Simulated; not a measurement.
# ZrSe2, response to strain

Start from ZrSe2 in the CdI2 type structure (space group P-3m1, No. 164; a = 3.6600 Å, c = 5.8409 Å; layered, stacked along the Cartesian z axis; relaxed with 0.1 eV smearing). Axes: x lies along a and z along c of the hexagonal cell.

Strains are applied to the cell and any free atomic positions relax; under biaxial strain the out-of-plane vector relaxes too.

Level of theory: DFT with PBEsol-D3(BJ), PAW potentials and a 420 eV plane-wave cutoff, no spin-orbit coupling, earlier PAW set.

Notes on the quantities. energy relative to the base: free energy F; pressure: mean of the normal stresses, compression positive.

| variant | shortest interatomic distance | energy relative to the base | pressure |
|---|---|---|---|
| base | 5.018 bohr | 0 meV/atom | 0.0 GPa |
| biaxial strain +4.26 %, plane normal [001], relaxed out of plane | 5.073 bohr | – | -3.3 GPa |
| uniaxial strain ε_yy = +1.61 % | 5.024 bohr | +2.1 meV/atom | -0.8 GPa |
| uniaxial strain ε_zz = −4.79 % | 4.986 bohr | +17 meV/atom | 2.7 GPa |
| uniaxial strain ε_zz = −1.48 % | 5.010 bohr | +1.4 meV/atom | 0.6 GPa |

Whether these cells are dynamically stable was not tested. The final runs are not spin-polarised.
